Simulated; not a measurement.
**Several settings converged on Zr (Im-3m, 1 atom in the cell)**

```yaml
crystal:
  lattice:
    - [-1.79980, 1.79980, 1.79980]
    - [1.79980, -1.79980, 1.79980]
    - [1.79980, 1.79980, -1.79980]
  atoms:
    - { symbol: Zr, position: [0.00000, 0.00000, 0.00000] }
```

Base method: LDA (PW92), default PAW files made with PBE (plane waves).

Base settings: basis.ecutwfc = 30.9 Ry; kpoints.mp_grid.grid = 13 13 13; hamiltonian.xc = lda; hamiltonian.pseudopotentials = {kind: paw} (the program's default PAW files); scf.occupations.method = fermi_dirac; scf.occupations.width = 0.0073 Ry.

The count of work is k-points × plane waves × bands × iterations; it is no time. 

**The width of Fermi-Dirac smearing**

In this ladder: kpoints.mp_grid.grid = 21 21 21.

Narrow widths need finer meshes than wide ones, so the last steps can hold mesh noise.

Only quantities that move along the ladder and can be compared are tabulated; pressure is left out, as it can hold mesh noise at narrow widths, and forces are zero by symmetry.

| scf.occupations.width | free energy less the last step's (meV/atom) | energy extrapolated to zero width less the last step's (meV/atom) |
|---|---|---|
| 0.0735 Ry | -2205.18 | -328.09 |
| 0.0367 Ry | -647.56 | -86.81 |
| 0.022 Ry | -239.61 | -18.95 |
| 0.0147 Ry | -94.21 | -2.51 |
| 0.0073 Ry | 0.00 | 0.00 |

Widest scf.occupations.width that holds the energy extrapolated to zero width within 2 meV/atom: not settled: the last two steps still differ by 2.5 meV/atom, over half the tolerance, so the ladder does not show it.

Widest scf.occupations.width that holds the free energy within 5 meV/atom: not settled: the last two steps still differ by 94 meV/atom, over half the tolerance, so the ladder does not show it.

The extrapolation to zero width removes most of the smearing's effect on the energy.

**The width of Methfessel-Paxton smearing**

In this ladder: kpoints.mp_grid.grid = 21 21 21; scf.occupations.method = methfessel_paxton.

Narrow widths need finer meshes than wide ones, so the last steps can hold mesh noise.

Only quantities that move along the ladder and can be compared are tabulated; pressure is left out, as it can hold mesh noise at narrow widths, and forces are zero by symmetry.

```tsv
scf.occupations.width	free energy less the last step's (meV/atom)
0.0735 Ry	-43.61
0.0367 Ry	1.60
0.022 Ry	2.08
0.0147 Ry	1.36
0.0073 Ry	0.25
0.0037 Ry	0.00
```

Widest scf.occupations.width that holds the free energy within 1 meV/atom of the last step, with all finer ones: 0.0073 Ry; the step before is off by 1.4 meV/atom.

**The mesh under tetrahedron occupations**

In this ladder: scf.occupations.method = tetrahedron; scf.occupations.width = default.

Only quantities that move along the ladder and can be compared are tabulated.

```csv
kpoints.mp_grid.grid,free energy less the last step's (meV/atom),pressure (GPa),count of work / last
5 5 5,-44.70,-8.72,0.013
7 7 7,20.95,-8.67,0.027
8 8 8,-1.78,-8.57,0.039
10 10 10,-5.88,-8.79,0.062
13 13 13,-0.96,-8.48,0.11
16 16 16,0.38,-8.56,0.19
19 19 19,-0.29,-8.51,0.29
24 24 24,0.08,-8.52,0.55
30 30 30,0.00,-8.51,1.0
```

Coarsest kpoints.mp_grid.grid that holds the pressure within 0.1 GPa of the last step, with all finer ones: 13 13 13, at 0.11 of the last step's count of work; the step before is off by 0.29 GPa.

Coarsest kpoints.mp_grid.grid that holds the free energy within 0.5 meV/atom of the last step, with all finer ones: 16 16 16, at 0.19 of the last step's count of work; the step before is off by 0.96 meV/atom.

On the base run: the starting cell comes from a database of computed structures (which also holds hypothetical and non-ambient phases and stackings), without a prior relaxation at this level. Its lattice was rescaled by up to half a per cent. In the base run, with a pressure of about -8 GPa the cell is away from its equilibrium volume at this level. The program's pressure includes its estimate of the finite-basis (Pulay) stress.

Left out of this page: 4 runs of the series outside the window shown, repeating another row's setting, or not comparable.

Keys are those of the program.
